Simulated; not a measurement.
The starting structures come from a database of crystals and need not be the phases stable at ambient conditions.

 Where the default PAW files enter, the runs use the earlier of the program's two default sets.

By PBEsol, the system below comes out a metal.

A figure of merit of an interconnect metal is its ballistic conductance per area.

```xyz
8
Lattice="2.8816 0.0000 0.0000 -1.4408 2.4955 0.0000 0.0000 0.0000 12.6014" Properties=species:S:1:pos:R:3 pbc="T T T"
Al     1.4408     0.8318     3.1503
Al     0.0000     1.6637     9.4510
Cr     0.0000     1.6637     5.2288
Cr     1.4408     0.8318     7.3726
Cr     1.4408     0.8318    11.5295
Cr     0.0000     1.6637     1.0719
C      0.0000     0.0000     6.3007
C      0.0000     0.0000     0.0000
```

Space group of this cell: P6_3/mmc. The cell is strained (lengths across the current scaled by 1.02, ions clamped); by PBEsol its mean pressure is -11.1 GPa.

The current flows along the normal of the first two printed cell vectors, the (001) (indices of the unstrained crystal) plane of the conventional cell. The run is non-magnetic (no spin polarisation; magnetic order was not tried) and without spin-orbit coupling; the value is a mean over 0.1 eV about the Fermi level.

Question: Estimate the ballistic conductance per area that PBEsol run with an electronic-structure code returns for this system.

Answer: 0.36 × 10¹⁵ S/m² for both spins.
